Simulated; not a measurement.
Base system: MoSe$_{2}$ in the 2H-MoS2 type structure (space group P6_3/mmc, No. 194; a = 3.2278 Å, c = 12.3469 Å; layered, stacked along the Cartesian z axis). Axes: x lies along a and z along c of the hexagonal cell.

Levels (PAW): PBEsol-D3(BJ) (420 eV, scalar-relativistic without spin-orbit coupling); HSE06 (420 eV, without spin-orbit coupling).

Its gap is 0.54 eV with PBEsol-D3(BJ) and 1.02 eV with HSE06.

One thing is altered: the cell is stretched by 4.87 % along z with no lateral relaxation, atoms relaxed at fixed cell.

With PBEsol-D3(BJ) the gap becomes 0.83 eV.

### Question
If the HSE06 correction stayed the same, what would the HSE06 gap be, and what does the HSE06 run give?

### Answer
A rigid correction of +0.48 eV gives 1.31 eV. The HSE06 run gives 1.36 eV, so the correction itself changes by +0.05 eV.

Single points use the geometry relaxed with PBEsol-D3(BJ). HSE06 was sampled on its mesh, a few special points and the semilocal edge points, so its gap is an upper bound. The cells carry an imposed strain or load. No phonon test of stability was made.
